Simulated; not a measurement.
**(ZnO)1/(CdO)1 wurtzite (10-10) superlattice on CdO (CdO held in this type, which need not be the stable form)**

A (10-10) superlattice of 1 layers of ZnO and 1 of CdO (both in the wurtzite type), in-plane lattice that of CdO; the cell holds Zn2O4Cd2 (CdO held in this type, which need not be the stable form).

The numbers are results of PBE (plane waves to 420 eV, PAW), not measurements. Spin–orbit coupling is left out; PBE gaps are too small against experiment. Its k-point mesh 9×5×6, Fermi–Dirac width 0.01 eV.

| Property | Value |
|---|---|
| period | 5.71 Å |
| in-plane lattice vector | 3.670 Å |
| strain of bulk ZnO held on this lattice, in plane and along the normal | +11.91 and +9.50 %, then -10.28 % |
| PBE gap of the superlattice over the mesh and listed points off it | under 0.05 eV |

```
CELL_PARAMETERS angstrom
      3.66995     0.00000     0.00000
      0.00000     5.79656     0.00000
      0.00000     0.00000     5.70634
ATOMIC_POSITIONS crystal
  Zn 0.00000 0.99844 0.99940
  O  0.00000 0.35436 0.03139
  Zn 0.50000 0.49844 0.15141
  O  0.50000 0.85436 0.11942
  Cd 0.50000 0.00573 0.48333
  O  0.50000 0.39346 0.48209
  Cd 0.00000 0.50573 0.66749
  O  0.00000 0.89346 0.66872
```
